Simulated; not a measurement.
# Cs under a change: Ca on a Cs site, symmetric start

The reference is a 12-atom supercell of Cs in the bcc (W type) structure (space group Im-3m, No. 229; a = 6.157 Å) at its relaxed geometry.

Perturbation: one Cs atom is replaced by Ca, atoms relaxed at fixed cell.

Method: PBE (plane waves to 420 eV, PAW, no spin-orbit coupling). Settings: 4×4×3 k-points, 0.05 eV Fermi–Dirac smearing.

```tsv
quantity	base	changed	shift
pressure	0.0 GPa	-0.2 GPa	-0.2 GPa
energy gained by relaxation	–	0.06 eV	–
largest displacement of a host atom from its site in the perfect cell	–	0.39 Å	–
```

The cell is small, so the values are those of an ordered compound at a high defect concentration; dilute-limit values will differ. The defect started on the symmetric site and kept its symmetry, so it may sit on a saddle. All final runs are without spin polarisation. An odd electron count without spin: Cs11Ca. The defect cell is not spin-polarised.

The program is an electronic-structure code.
